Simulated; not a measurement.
S on the 1x1 (111) surface of fcc Rh, one in a 1x1 cell, energies for each (6.4 Å²). Energies are against ⅛ S8(g), without zero-point or thermal terms; each row is named by its start.

All values below come from PBE (plane waves to 420 eV, PAW).

Set-up: 5 atoms, 6.5 Å thick at the start under the adsorbate (thin: gaps and levels are the slab's own); mesh 12x12x1; 0.1 eV smearing; dipole correction on; 2 atoms held, the rest relaxed; each run with such symmetry as its start has; spin where the adsorbate may keep a moment, no spin-orbit, no U, no dispersion correction.

A negative adsorption energy means that the adsorbate is more stable on the surface than in its reference. Starts that drift may end in the same place. Heights count from the host atoms within 0.3 Å of the top one.

```json
[
 {"starting site": "top Rh", "E_ads (eV)": "…", "height (Å)": "2.20", "nearest host atom (Å)": "Rh 2.20", "bonded to": "Rh", "Δ work function (eV)": "-0.37", "lateral drift (Å)": "0.0", "moment (μB)": "0.0"},
 {"starting site": "hollow Rh-Rh-Rh over Rh at depth 2.2 Å", "E_ads (eV)": "-0.35", "height (Å)": "1.79", "nearest host atom (Å)": "Rh 2.38", "bonded to": "3 Rh", "Δ work function (eV)": "-0.62", "lateral drift (Å)": "0.0", "moment (μB)": "–"},
 {"starting site": "hollow Rh-Rh-Rh over Rh at depth 4.4 Å", "E_ads (eV)": "-0.40", "height (Å)": "1.79", "nearest host atom (Å)": "Rh 2.37", "bonded to": "3 Rh", "Δ work function (eV)": "-0.62", "lateral drift (Å)": "0.0", "moment (μB)": "–"},
 {"starting site": "bridge Rh-Rh (span 2.7 Å)", "E_ads (eV)": "-0.40", "height (Å)": "1.78", "nearest host atom (Å)": "Rh 2.37", "bonded to": "3 Rh", "Δ work function (eV)": "-0.62", "lateral drift (Å)": "0.8", "moment (μB)": "–"}
]
```

Q: Fill in the missing entry.

A: 
- top Rh, E_ads (eV): -0.44
